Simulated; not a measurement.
Starting geometry of a relaxation of a model of amorphous alumina (Al₄₂O₆₃), as a machine-learned potential (CHGNet) left it. It is a model cell: composition and starting density were chosen by hand, and all elements were melted together.

```xyz
105
Lattice="10.3725 0.0000 0.0000 0.0000 10.3725 0.0000 0.0000 0.0000 10.3725" Properties=species:S:1:pos:R:3 pbc="T T T"
Al     7.9529     2.5501     6.5141
Al     8.0293     8.3976     7.8333
Al     0.6673     5.1255     7.6111
Al     8.8239     5.0715     5.2215
Al     0.7584     2.0208     6.8357
Al     4.2828     9.9014     2.8828
Al     2.5331     7.7128     3.0328
Al     6.7124     4.0488     0.8673
Al     6.8076     1.8151     9.6762
Al     3.6986     4.7868     1.8648
Al     2.4552     8.3900     5.7755
Al     5.7217     3.7583     7.4922
Al     7.0858     9.5082     4.0401
Al     3.6963     5.9038     6.9947
Al     6.5871     9.9590     0.8749
Al     5.4230     6.8510     2.2535
Al     5.1820     9.1182     6.2151
Al     2.9237     0.3457     8.1968
Al     4.6437     5.1694     9.5050
Al     5.8973     4.2658     4.0122
Al     3.3759     3.3895     6.0927
Al     4.1659     1.6920     0.5025
Al     9.3713     4.2480    10.3074
Al     0.1632     9.6013     7.3954
Al     9.7741     7.6950     2.8943
Al     7.9389     5.6372     8.1573
Al    10.2839     4.1327     2.7585
Al    10.3349     8.7903     0.0663
Al     8.1370     2.4596     3.4455
Al     2.8383     2.5886     3.4011
Al     1.8803     3.1283     9.4943
Al     1.3212     5.4596     4.6844
Al     9.4083    10.2050     5.0334
Al     6.5055     6.5585     5.5990
Al     1.5134     5.9341     0.5783
Al     2.3834     0.4733     4.8678
Al     5.1210     8.4631     9.1551
Al     9.4920     1.5794     0.6036
Al     2.4405     7.7071     8.7102
Al     5.2932     1.6747     5.1315
Al     7.7341     7.0987     0.5981
Al     1.5661     0.0129     1.9732
O      7.0617     7.2901     2.2604
O      8.8390     8.7517     3.9810
O      0.3079     0.1157     0.7090
O      4.7891     5.4786     3.2258
O      7.2455     5.4559     4.4475
O      3.3202     0.2287     1.4705
O      6.1060     8.1229     4.9036
O      9.6222     9.0443     8.8528
O      6.0572     0.0861     5.3624
O      1.0751     8.6379     2.4292
O      5.1532     5.4380     0.8507
O      8.0787     4.3024     6.7681
O      3.9620     7.6552     6.4337
O      3.0482     1.7513     9.4184
O      1.3310     7.5483    10.1555
O      2.9980     9.2342     4.1762
O      5.3734     5.3098     6.2447
O      0.7799    10.0823     5.4589
O      5.4894     2.9855    10.3712
O      4.1854     8.1183     2.3779
O      2.6818     4.9649     5.8042
O      9.4865     1.7286     6.3173
O      0.2362     2.7484    10.0969
O      8.0756     2.9664    10.3246
O      6.7559     3.4043     2.5777
O      1.6093     1.1936     3.2940
O      6.3689     4.9043     8.7567
O      2.5207     6.1789     2.0032
O      1.5977     4.0361     3.4894
O      9.4763     2.5295     2.1345
O      7.8824     7.1613     9.1675
O      1.9134     7.1175     4.6075
O      4.3014     3.3189     4.4328
O      2.1198     2.1388     5.6581
O      3.4648    10.2095     6.4792
O      6.0924    10.0463     2.5842
O      1.5053     8.4403     7.3125
O      9.6482     5.1363     8.7521
O      1.1573     0.6668     7.9300
O      6.8347     2.6935     5.0000
O      9.2924     7.8746     1.1561
O      2.0578     6.1156     7.9862
O      4.7221     2.3853     6.6955
O      6.9042     2.2379     7.9279
O      4.2278     6.8743     8.9863
O      8.2865     0.7410     3.9843
O      0.0558     5.3800     5.9928
O      4.0101     4.3202     8.0272
O      7.9782     0.5448     0.2826
O      8.9073     9.4506     6.5918
O      7.8601     6.8491     6.7465
O      7.9739     5.2986     0.6393
O      9.2319     3.6819     4.2044
O      1.2931     3.4415     7.7943
O      5.4932     0.5721    10.2212
O      3.5482     2.9712     1.7957
O      4.0231     1.0356     3.9646
O      6.1650     8.9180     7.7622
O      2.6634     4.6353    10.3103
O      6.1832     8.3838     0.1935
O     10.1051     6.0125     3.5338
O      3.4625     9.2364     9.0397
O      0.1582     4.9579     1.1229
```

Calculation: PBE, scalar-relativistic without spin-orbit coupling (plane waves to 420 eV, PAW). Sampling: the zone centre alone; Fermi-Dirac width 0.02 eV; no spin polarisation. The cell may change its volume and shape.

Neighbours within Al-Al 2.66 Å, Al-O 2.26 Å, O-O 1.58 Å count as bonded. Two cations that share two anions don't count as bonded, nor two that share one unless they lie closer than Al-Al 2.59 Å.

What does the relaxation do?

The energy falls by 14 meV/atom in 16 steps, and the largest force component goes from 0.30 to 0.009 eV/Å. The calculation finished and met its thresholds. The volume changes by +0.5 %, to 1121.3 Å³ (the energy change holds a step of up to some meV/atom where a fresh plane-wave basis is taken at the new cell). Stress components of up to 0.0 GPa stay. Mean coordination at one set of cut-offs (metal atoms count anions alone where O, N, F or Cl are present): Al 4.67 to 4.64, O 3.11 to 3.10.

Which 6 atoms move most, and how (Å, apart from the cell's own change and a common shift)?


```csv
atom,dx,dy,dz
Al25,-0.91,-0.43,0.00
O52,0.29,0.18,-0.37
O50,0.14,0.19,0.43
Al28,0.23,0.07,0.37
Al24,-0.07,0.03,0.39
O103,-0.31,-0.16,0.01
```
